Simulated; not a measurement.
Input and output of a self-consistent single point for ZrO2 (Pca2_1, 12 atoms in the cell) (unnamed code).

Computed with PBE, PAW files (plane waves; the unnamed code).

```
ZrO2
1.0
    5.37744     0.00000     0.00000
    0.00000     5.16500     0.00000
    0.00000     0.00000     5.19191
Zr O
4 8
Direct
  0.03027   0.73354   0.74906
  0.96973   0.26646   0.24906
  0.46973   0.73354   0.24906
  0.53027   0.26646   0.74906
  0.22988   0.46330   0.50084
  0.77012   0.53670   0.00084
  0.27012   0.46330   0.00084
  0.72988   0.53670   0.50084
  0.36503   0.93264   0.60611
  0.63497   0.06736   0.10611
  0.13497   0.93264   0.10611
  0.86503   0.06736   0.60611
```

Reference input (self-consistent single point, DFT, PBE, plane waves, PAW files): kpoints.mp_grid.grid = 3 3 3; hamiltonian.xc = pbe; hamiltonian.pseudopotentials = {kind: paw} (the program's default PAW files); scf.occupations.method = gaussian; scf.occupations.width = 0.02 eV. This run's input differs from it in these lines:

Unnamed-code input:
```diff
@@ -21,3 +21,3 @@
   mp_grid:
-    grid: [3, 3, 3]
+    grid: [8, 9, 9]
 hamiltonian:
```

Log, with long lists cut:

```
SCF iter   1: F=—  HF=-21295.928770 eV  |F-HF|=—  |Δ(HF+E_count)|=         —  Δρ=5.22e-2  dr2=3.56e0  ethr=3.10e-3  ⟨swp⟩=5.2  Hψ=27644  notcnv=0
all-band conjugate gradients solve this SCF's bands
preconditioner: auto → Resta (q_TF=auto, 2.549 Å⁻¹)
SCF iter   2: F=—  HF=-21295.776645 eV  |F-HF|=—  |Δ(HF+E_count)|=   1.52e-1  Δρ=3.17e-2  dr2=9.97e-1  ethr=3.10e-3  ⟨swp⟩=3.0  Hψ=13384  notcnv=0  defer=632
   [... lines left out ...]
SCF iter   6: F=—  HF=-21295.844241 eV  |F-HF|=—  |Δ(HF+E_count)|=   5.72e-7  Δρ=4.90e-4  dr2=3.06e-4  ethr=2.21e-6  ⟨swp⟩=2.0  Hψ=11123  notcnv=0  defer=628
SCF iter   7: F=—  HF=-21295.844415 eV  |F-HF|=—  |Δ(HF+E_count)|=   1.73e-4  Δρ=1.05e-4  dr2=1.39e-5  ethr=3.18e-7  ⟨swp⟩=2.0  Hψ=10136  notcnv=0  defer=628
SCF iter   8: F=—  HF=-21295.844422 eV  |F-HF|=—  |Δ(HF+E_count)|=   7.43e-6  Δρ=1.94e-5  dr2=5.03e-7  ethr=1.45e-8  ⟨swp⟩=2.0  Hψ=11089  notcnv=0  defer=628
SCF iter   9: F=-21295.844423 eV  HF=-21295.844423 eV  |F-HF|=1.08e-8  |Δ(HF+E_count)|=   8.93e-7  Δρ=2.92e-6  dr2=1.15e-8  ethr=1.04e-10  ⟨swp⟩=12.7  Hψ=35514  notcnv=0
SCF 1 converged in 9 iterations: F = -21295.844423 eV  dr2 = 1.15e-8
Free energy (F): -21295.844423 eV
Internal energy: -21295.844423 eV  (E = F + TS)
E sigma→0 (E₀):  -21295.844423 eV
Fermi energy:    12.116475 eV
--- Forces (eV/Å), atoms counted from 1 ---
  atom   1  Zr     0.09512633     0.14890975     0.01048204
  atom   2  Zr    -0.09512633    -0.14890975     0.01048204
  atom   3  Zr    -0.09512633     0.14890975     0.01048204
  atom   4  Zr     0.09512633    -0.14890975     0.01048204
  atom   5  O     -0.13245809     0.11768336    -0.01278482
  atom   6  O      0.13245809    -0.11768336    -0.01278482
  atom   7  O      0.13245809     0.11768336    -0.01278482
  atom   8  O     -0.13245809    -0.11768336    -0.01278482
  atom   9  O      0.03369658     0.10549851     0.00230401
   [... lines left out ...]
  atom  12  O      0.03369658    -0.10549851     0.00230401
--- Stress (GPa, compression-positive) ---
       -7.679030       0.000000      -0.000000
        0.000000      -8.708670      -0.000000
       -0.000000      -0.000000      -7.771508
  P = ⅓ Tr σ = -8.0531 GPa (-80.531 kbar)
  The stress holds the Pulay correction. Without it, at fixed plane waves, as pw.x and ABINIT print it: P = -8.4310 GPa
```

The run converged in 9 iterations. Against the reference run the free energy is nearly the same (within 1 meV/atom), the pressure stays at -8.05 GPa, the largest force hardly changes (0.179 to 0.178 eV/Å) and the gap on the mesh goes from 3.714 to 3.687 eV.

The starting cell comes from a database of computed structures (which also holds hypothetical and non-ambient phases and stackings), without a prior relaxation at this level. Its lattice was rescaled by a random factor within 2.5 % of one. With a pressure of about -8 GPa the cell is away from its equilibrium volume at this level. The unnamed code's pressure includes its estimate of the finite-basis (Pulay) stress.

Cost on one core of a shared machine: roughly 50 s.
